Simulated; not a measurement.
Consider ZrSe2 in the CdI2 type structure (space group P-3m1, No. 164; a = 3.660 Å, c = 5.841 Å; layered, stacked along the Cartesian z axis; relaxed with 0.1 eV smearing). Axes: x lies along a and z along c of the hexagonal cell.

All numbers come from PBEsol-D3(BJ), scalar-relativistic without spin-orbit coupling.

For the base:

The shortest interatomic distance is 2.655 Å and the band gap comes out as zero.

Modification: the cell is compressed by 0.50 % along x with no lateral relaxation; the atoms relax in the strained cell.

What does the calculation give for the stress, shortest interatomic distance, energy relative to the base and band gap after the change?

The stress (xx, yy, zz, yz, xz, xy; compression positive) comes out as (0.6, 0.1, 0.1, -0.1, 0.0, 0.0) GPa; the shortest interatomic distance falls by 0.0029 Å (2.655 Å → 2.653 Å); the energy is nearly the same; the band gap is still zero.

No phonon test of stability was made. All final runs are without spin polarisation. The zero or small gap of ZrSe2 can change with the level of theory.
